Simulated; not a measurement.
# Cu2SiSe3, response to strain

The reference is Cu2SiSe3 (space group Cc, No. 9; a cell from a computed database, its experimental status unchecked).

```xyz
12
Lattice="3.3722 -5.9163 0.0000 3.3722 5.9163 0.0000 -2.1573 0.0000 6.4164" Properties=species:S:1:pos:R:3 pbc="T T T"
Si     2.4390     4.9123     3.3611
Si     3.5177    -4.9123     0.1528
Cu     2.3774    -3.0157     3.2246
Cu     3.4560     3.0157     0.0164
Cu     2.3003     1.0194     3.2091
Cu     3.3789    -1.0194     0.0009
Se     2.3439     1.0083     0.7927
Se     1.2652    -1.0083     4.0009
Se     1.2868     3.0468     4.0269
Se     2.3654    -3.0468     0.8187
Se     5.6922    -0.9352     0.9229
Se     4.6136     0.9352     4.1311
```

Cartesian axes are those of the cell as printed.

Strains are applied to the cell and any free atomic positions relax; under biaxial strain the out-of-plane vector relaxes too.

Levels (PAW): PBE (420 eV, no SOC); PBEsol (420 eV, spin-orbit coupling left out).

The base cell above is that of PBE; each level relaxes its own structures.

Notes on the quantities. pressure: mean of the normal stresses, compression positive.

```tsv
case	pressure, PBE	pressure, PBEsol
biaxial strain −0.73 %, plane normal [001], relaxed out of plane	0.64 GPa	0.72 GPa
isotropic strain −0.87 %	1.76 GPa	2.10 GPa
strain tensor (xx, yy, zz, yz, xz, xy) = (−1.41, +0.86, +2.16, +0.41, +1.37, +0.10) %	-0.93 GPa	-1.12 GPa
```

The two levels differ by at most about 0.34 GPa. They put the cases in the same order.

Whether these cells are dynamically stable was not tested. All final runs are without spin polarisation.
